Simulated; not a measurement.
Band offset of BP/BeS (110) on BP by the potential line-up, from a (110) superlattice of 7 layers of BP and 7 of BeS (both in the zinc blende type), in-plane lattice that of BP; the cell holds B7P7Be7S7. BeS is thereby strongly compressed in plane (stress of 14 to 20 GPa) and relaxed along the normal; its edges are those of this strained crystal, not of free BeS. Offsets are the edge of BeS less that of BP.

Methods: PBE (plane waves to 420 eV, PAW); HSE06 (plane waves to 420 eV, PAW). Geometries and values that name no level are of the first. Spin–orbit coupling is left out; PBE gaps are too small against experiment. Its k-point mesh 7×5×1, Fermi–Dirac width 0.01 eV. HSE06 ran on meshes of its own (5×4×1, 6×5×6); its edges and gaps are taken over the mesh and over extra points off it, mostly where PBE has its edges.

```tsv
quantity (eV)	BP	BeS
valence edge over the bulk's mean potential (HSE06)	6.883	3.441
conduction edge over the same (HSE06)	8.855	6.194
```

In the superlattice the mean electrostatic potential energy in BeS lies +2.069 eV against that in BP (PBE).

### Question
Work out the offsets and the type of alignment.

### Answer
Valence: 3.441 − (6.883) + (+2.069) = -1.37 eV. Conduction: 6.194 − (8.855) + (+2.069) = -0.59 eV. The junction is type II (staggered).
